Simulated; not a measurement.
Consider the following.

```
C
1.0
    0.00000     1.78500     1.78500
    1.78500     0.00000     1.78500
    1.78500     1.78500     0.00000
C
2
Direct
  0.00000   0.00000   0.00000
  0.25000   0.25000   0.25000
```

Calculation: PBEsol, finite-displacement electron-phonon coupling, linearised Boltzmann equation (plane waves, PAW, scalar-relativistic). Condition of this run: measured lattice constant, not relaxed. Geometry: cell at a tabulated measured lattice constant.

Q: What phonon-limited electron drift mobility does this give at 300 K?

A: 1630 cm²/(V·s).

Scattering by harmonic phonons alone: no impurities, screening or carrier-carrier scattering, bands fixed at 0 K. From a coarser fine mesh the values given move by up to 5 %. The mesh was bound by memory.
